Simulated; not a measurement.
H on the unreconstructed (100) surface of rock-salt NbC (top plane C + Nb), one in a 2x2 cell, energies for each (40.2 Å²). Energies are against ½ H2(g), without zero-point or thermal terms; each row is named by its start. Symmetry kept H over its starting site, so it could relax only along the surface normal, and a site needn't be a true minimum.

All values below come from PBE (plane waves to 420 eV, PAW).

### Question
Which site has the lowest adsorption energy?
A) hollow C-C-Nb-Nb
B) top Nb
C) top C

### Answer
C, top C. Adsorption energies: top C 0.30 eV; top Nb 0.35 eV; hollow C-C-Nb-Nb 0.85 eV. All three are positive, so H is less stable here than in H2 gas at this level.
